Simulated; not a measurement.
Abridged output:

```
Pseudopotential: Ta, paw, valence charge 13
Pseudopotential: P, paw, valence charge 5
Pseudopotential: S, paw, valence charge 6
Crystal: 12 atoms, lattice volume = 215.957 Å³
Basis set: ecut = 420 eV, 4243 PW (Γ), exchange–correlation on 80×48×150 points (8 copies of the dense FFT grid, shifted against one another)
Bands: 61, of which v1, the nominal top of the filled ones, is band 49 counted from 1 (48 counted from 0)
Symmetry: 2 space group operations
k-points: 168 of 560 (time reversal used)
Functional: x = pbe(κ = 0.804, μ = 0.2195149727645171), c = pbe(β = 0.06672455060314922)
SCF iter   1: F=—  HF=-46531.372800 eV  |F-HF|=—  |Δ(HF+E_count)|=         —  Δρ=6.68e-2  dr2=4.62e1  ethr=3.10e-3  ⟨swp⟩=8.1  Hψ=51083  notcnv=0  defer=72
SCF iter   2: F=—  HF=-46527.106347 eV  |F-HF|=—  |Δ(HF+E_count)|=    4.27e0  Δρ=3.72e-2  dr2=1.75e1  ethr=3.10e-3  ⟨swp⟩=3.0  Hψ=17870  notcnv=0  defer=578
SCF 1 converged in 12 iterations: F = -46524.437214 eV  dr2 = 7.09e-10
SCF converged after 12 iterations
Free energy (F): -46524.437214 eV
Internal energy: -46524.390202 eV  (E = F + TS)
E sigma→0 (E₀):  -46524.413708 eV
Entropy (-TS):   -0.047012 eV (-3.918 meV/atom)
Fermi energy:    11.180601 eV
  E_disp       = -5.442123  (pairwise vdW)
--- Forces (eV/Å), atoms counted from 1 ---
  atom   1  Ta    -0.00178735    -0.00000000    -0.00032189
  atom   2  Ta    -0.00054053     0.00000000     0.00044706
  atom   3  Ta    -0.00121375    -0.00000000     0.00151028
  atom   4  Ta    -0.00334244    -0.00000000    -0.00004465
  atom   5  P      0.00064058     0.00000000    -0.00013115
  atom   6  S      0.00033168     0.00000000     0.00046439
  atom   7  S     -0.00041360    -0.00000000     0.00083632
  atom   8  S      0.00121372    -0.00000000     0.00324806
  atom   9  P     -0.00023050    -0.00000000    -0.00277959
  atom  10  S      0.00195846    -0.00000000    -0.00032219
  atom  11  P      0.00080871    -0.00000000    -0.00174662
  atom  12  S      0.00257454    -0.00000000    -0.00116194
--- Stress (GPa, compression-positive) ---
        0.002380       0.000000       0.001521
        0.000000       0.002496      -0.000000
        0.001521      -0.000000       0.005696
  P = ⅓ Tr σ = 0.0035 GPa (0.035 kbar)
```

**Question.** What was computed, and what are the main results?

**Answer.** Ta4P3S5, 12 atoms in the cell, with PBE-D3(BJ) (plane waves to 420 eV, PAW, without spin-orbit coupling), earlier PAW set. The last SCF converged to F = -46524.437214 eV, or -3877.0364 eV per atom, at a pressure of 0.00 GPa. The total energy compares only with runs of the same code, potentials and settings.

Each cell is one ordered arrangement of few atoms, which overstates ordering effects compared with a random alloy. No phonon test of stability was made. The final runs are not spin-polarised. An odd electron count without spin: Ta4P3S5. The cell was made from TaS2 by this change: x(P) = 0.375, 12 atoms, Pm.
